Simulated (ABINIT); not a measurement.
## ABINIT run on Be (P-1, 2 atoms in the cell): self-consistent single point

Method: PBE, PAW (JTH v2.0 PBE PAW) (plane waves; ABINIT).

Input as run:

```
# Be, JTH v2.0 PBE PAW
pp_dirpath "./"
pseudos "Be.GGA_PBE-JTH.xml"
acell 2.2647800000 2.2647799879 3.5741000000 Angstrom
rprim
         1.0000000000    0.0000000000    0.0000000000
        -0.5000000027    0.8660254022    0.0000000000
         0.0000000000    0.0000000000    1.0000000000
natom 2
ntypat 1
znucl 4
typat 1 1
xred
         0.3327900000    0.6698070000    0.7503390000
         0.6672100000    0.3301930000    0.2496610000
ecut 544 eV
pawecutdg 1088 eV
pawxcdev 0
occopt 7
tsmear 0.272 eV
nband 9
kptopt 1
ngkpt 13 13 8
nshiftk 1
shiftk 0 0 0
nstep 50
tolvrs 1.0e-12
prtwf 0
prtden 0
enunit 1
```

Output (repeated stretches shortened):

```
 Symmetries : space group P-1 (#  2); Bravais aP (primitive triclinic)

 -outvars: echo values of preprocessed input variables --------
            acell      4.2798139512E+00  4.2798139284E+00  6.7540701715E+00 Bohr
             ecut      1.99916330E+01 Hartree
           enunit           1
              ixc     -101130
         kptrlatt       13    0    0      0   13    0      0    0    8
          kptrlen      5.40325614E+01
            natom           2
            nband           9
            ngfft          18      18      30
          ngfftdg          27      27      40
             nkpt         677
            nstep          50
             nsym           2
           ntypat           1
           occopt           7
        pawecutdg      3.99832660E+01 Hartree
         pawxcdev           0
            rprim      1.0000000000E+00  0.0000000000E+00  0.0000000000E+00
                      -5.0000000270E-01  8.6602540220E-01  0.0000000000E+00
                       0.0000000000E+00  0.0000000000E+00  1.0000000000E+00
          spgroup           2
           tolvrs      1.00000000E-12
           tsmear      9.99581651E-03 Hartree
            typat      1  1
           useylm           1
             xred      3.3279000000E-01  6.6980700000E-01  7.5033900000E-01
                       6.6721000000E-01  3.3019300000E-01  2.4966100000E-01
            znucl        4.00000

== DATASET  1 ==================================================================

 Real(R)+Recip(G) space primitive vectors, cartesian coordinates (Bohr,Bohr^-1):
 R(1)=  4.2798140  0.0000000  0.0000000  G(1)=  0.2336550  0.1349008  0.0000000
 R(2)= -2.1399070  3.7064276  0.0000000  G(2)=  0.0000000  0.2698016  0.0000000
 R(3)=  0.0000000  0.0000000  6.7540702  G(3)=  0.0000000  0.0000000  0.1480589
 Unit cell volume ucvol=  1.0713860E+02 bohr^3
 Angles (23,13,12)=  9.00000000E+01  9.00000000E+01  1.20000000E+02 degrees

 Coarse grid specifications (used for wave-functions):

 getcut: wavevector=  0.0000  0.0000  0.0000  ngfft=  18  18  30
         ecut(hartree)=     19.992   => boxcut(ratio)=   2.09387

 Fine grid specifications (used for densities):

 getcut: wavevector=  0.0000  0.0000  0.0000  ngfft=  27  27  40
         ecut(hartree)=     39.983   => boxcut(ratio)=   2.08061

   6.41395374E+01                                ecore*ucvol(ha*bohr**3)

_setup2: Arith. and geom. avg. npw (full set) are     457.257     457.233

--- !BeginCycle
solver: {iscf: 17, nstep: 50, nline: 4, wfoptalg: 10, }
tolerances: {tolvrs: 1.00E-12, }
...

     iter   Etot(hartree)      deltaE(h)  residm     nres2
 ETOT  1  -28.957337731897    -2.896E+01 3.658E+01 1.620E-01
 ETOT  2  -29.539318984996    -5.820E-01 2.905E-02 8.324E-02
 ETOT  3  -29.538705759184     6.132E-04 1.504E-02 2.972E-02
 ETOT  4  -29.538505663309     2.001E-04 3.052E-03 2.426E-04
 ETOT  5  -29.538500488560     5.175E-06 1.795E-03 4.234E-06
 ETOT  6  -29.538500501034    -1.247E-08 2.266E-03 7.281E-08
 ETOT  7  -29.538500501268    -2.340E-10 7.374E-04 5.598E-09
 ETOT  8  -29.538500501228     4.001E-11 6.199E-04 1.937E-10
 ETOT  9  -29.538500501228    -2.558E-13 3.984E-04 2.217E-11
 ETOT 10  -29.538500501228     1.386E-13 4.376E-04 2.271E-13

 At SCF step   10       nres2   =  2.27E-13 < tolvrs=  1.00E-12 =>converged.

 Cartesian components of stress tensor (hartree/bohr^3)
  sigma(1 1)= -5.98337548E-06  sigma(3 2)= -1.25929549E-07
  sigma(2 2)= -2.52576227E-05  sigma(3 1)=  9.39870893E-08
  sigma(3 3)=  8.54380457E-05  sigma(2 1)= -7.61741385E-06

 ----iterations are completed or convergence reached----

 reduced coordinates (array xred) for    2 atoms
       0.332790000000      0.669807000000      0.750339000000
       0.667210000000      0.330193000000      0.249661000000
 cartesian forces (eV/Angstrom) at end:
    1      0.03350265336741    -0.04454949116233    -0.01870946783106
    2     -0.03350265336741     0.04454949116233     0.01870946783106
 frms,max,avg= 3.3946670E-02 4.4549491E-02   0.000E+00  0.000E+00  0.000E+00 e/A
 length scales=  4.279813951237  4.279813928371  6.754070171547 bohr
              =  2.264780000000  2.264779987900  3.574100000000 angstroms
 Fermi (or HOMO) energy (eV) =   7.05721   Average Vxc (eV)= -10.78129
 Eigenvalues (   eV  ) for nkpt= 677  k points:
 kpt#   1, nband=  9, wtk=  0.00074, kpt=  0.0000  0.0000  0.0000 (reduced coord)
 -92.85843  -92.83076   -4.13025    2.74431    8.25330   23.12914   23.23212   25.93228
  26.09277
 prteigrs : prtvol=0 or 1, do not print more k-points.

--- !EnergyTerms
comment             : Components of total free energy in Hartree
kinetic             :  4.01568994452084E+00
hartree             :  2.23390512147210E+00
xc                  : -1.71965130236836E+00
Ewald energy        : -1.22563128055934E+01
psp_core            :  5.98659455562656E-01
local_psp           : -8.93806265139676E+00
spherical_terms     : -1.34725149183438E+01
internal            : -2.95382871561467E+01
'-kT*entropy'       : -2.13410156456950E-04
total_energy        : -2.95385005663031E+01
total_energy_eV     : -8.03783477558502E+02
...

-Cartesian components of stress tensor (GPa)         [Pressure= -5.3151E-01 GPa]
- sigma(1 1)= -1.76036955E-01  sigma(3 2)= -3.70497461E-03
- sigma(2 2)= -7.43104790E-01  sigma(3 1)=  2.76519517E-03
- sigma(3 3)=  2.51367367E+00  sigma(2 1)= -2.24112015E-01

 Calculation completed.
```

The run converged in 10 iterations.

The starting cell comes from a database of computed structures (which also holds hypothetical and non-ambient phases and stackings), without a prior relaxation at this level. Its atoms were displaced at random from the sites of space group no. 194.

Cost on one core of a shared machine: roughly 3 min.
